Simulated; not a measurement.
Start from HgS in the zinc blende structure (space group F-43m, No. 216; a = 5.876 Å). Axes: x, y, z lie along the cube axes.

Calculations: PBEsol, no spin-orbit coupling.

Before the change:

- Pressure: 0.0 GPa
- Volume per atom: 25.36 Å³

Perturbation: biaxial strain +2.34 %, plane normal [001], relaxed out of plane (Cartesian); in-plane vectors clamped, the third vector and the atoms free.

Q: What happens to the pressure?

A: The pressure (mean of the normal stresses, compression positive) goes from zero to -0.6 GPa.

Q: Predict the new volume per atom.

A: The volume per atom rises by 0.226 Å³, from 25.36 Å³ to 25.58 Å³.

Spin-orbit coupling, missing from the scalar runs, can matter with Hg. No phonon test of stability was made. All final runs are without spin polarisation.
